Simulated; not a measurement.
A structure of TiS2 on TiSe2 (TiSe2 octahedral (1T); TiS2 octahedral (1T); facing atoms over hollows or bridges; layers strained to one cell) off equilibrium:

```xyz
6
Lattice="3.4830 0.0000 0.0000 -1.7415 3.0163 0.0000 0.0000 0.0000 27.0600" Properties=species:S:1:pos:R:3 pbc="T T T"
Se     1.7415     1.0054     9.0000
Ti     0.0000     0.0000    10.5500
Se     0.0000     2.0109    12.1000
S      1.7415     1.0054    15.2000
Ti     0.0000     0.0000    16.6300
S      0.0000     2.0109    18.0600
```

Method: PBE+D3(BJ) (plane waves to 420 eV, PAW). No spin–orbit coupling; the runs are not spin-polarised. Its k-point mesh 15×15×1, Fermi–Dirac width 0.05 eV. A dipole correction is on.

**Question.** What forces act on the atoms (eV/Å, in the order given)?

**Answer.** 
```tsv
atom	Fx	Fy	Fz
Se1	0.000	0.000	-0.193
Ti2	0.000	0.000	0.148
Se3	0.000	0.000	0.176
S4	0.000	0.000	0.421
Ti5	0.000	0.000	-0.012
S6	0.000	0.000	-0.541
```
